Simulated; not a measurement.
The reference is IrO$_{2}$ in the rutile structure (space group P4_2/mnm, No. 136; a = 4.529 Å, c = 3.180 Å). Axes: x, y, z lie along a, b, c of the conventional cell.

(Cell as relaxed with PBE.)

Levels (PAW, earlier PAW set): PBE (420 eV, no spin-orbit coupling); r2SCAN (500 eV, spin-orbit coupling left out).

Each level relaxes its own structure.

| base | PBE | r2SCAN |
|---|---|---|
| volume per atom | 10.87 Å³ | 10.61 Å³ |
| lattice parameter a | 8.559 bohr | 8.480 bohr |
| band gap | zero | zero |

It is then changed as follows: uniaxial stress, 3 GPa compression along z, with the cell and atoms free to relax against it.

| quantity | PBE | r2SCAN |
|---|---|---|
| volume per atom | 10.85 Å³ | ___ |
| band gap | zero | ___ |

### Question
What does r2SCAN give?

### Answer

- volume per atom, r2SCAN: 10.59 Å³
- band gap, r2SCAN: zero

PBE's volume per atom lies 0.26 Å³ above r2SCAN's (2.4 %); the two agree on the band gap. Neither level is exact; r2SCAN is the comparison here, not a measurement.

Load acts through the strain it causes; cell and atoms are relaxed under it. Beyond what the load breaks, stability against distortions was not tested. No Hubbard U is applied, and correlation can decide whether such a compound is a metal. All final runs are without spin polarisation.
